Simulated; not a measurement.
TiB2, point defects

The parent structure is a 12-atom supercell of TiB2 (space group P6/mmm, No. 191) at its relaxed geometry.

```
TiB2
1.0
    6.03476     0.00000     0.00000
   -3.01738     5.22626     0.00000
    3.01738     5.22626     3.18507
Ti B
4 8
Direct
  0.00000   0.00000   0.00000
  0.00000   0.50000   0.00000
  0.50000   0.00000   0.00000
  0.50000   0.50000   0.00000
  0.66667   0.83333   0.50000
  0.66667   0.33333   0.50000
  0.16667   0.83333   0.50000
  0.16667   0.33333   0.50000
  0.83333   0.66667   0.50000
  0.83333   0.16667   0.50000
  0.33333   0.66667   0.50000
  0.33333   0.16667   0.50000
```

One neutral defect a cell, atoms relaxed at fixed cell.

Method: PBEsol (PAW; 420 eV plane waves; no spin-orbit coupling).

```tsv
case	pressure	largest displacement of a host atom from its site in the perfect cell
perfect supercell	0.0 GPa	–
Co on a B site	23.7 GPa	___
C on a B site (arrangement A)	-5.7 GPa	0.03 Å
C on a B site, symmetric start (arrangement B)	-5.7 GPa	0.03 Å
Ga on a B site	___	___
```

Question: Some entries are withheld; estimate them.

Answer: 
- Co on a B site, largest displacement of a host atom from its site in the perfect cell: 0.11 Å
- Ga on a B site, pressure: 29.6 GPa
- Ga on a B site, largest displacement of a host atom from its site in the perfect cell: 0.15 Å

The magnetic state is the one reached from the starting moments; the real material's order can differ, and small cells can't hold many antiferromagnetic ones. In so small a cell the defect repeats every few ångströms: this is an ordered compound, not a dilute defect. A case with no gap was solved on a k-mesh chosen for an insulator, which is coarse for it. Defects with a symmetric start kept the site's symmetry and may sit on a saddle; the others started slightly shaken. Seeded moments were not kept for Co on a B site. Spin-polarised in the final run: Co on a B site; the other runs are not.
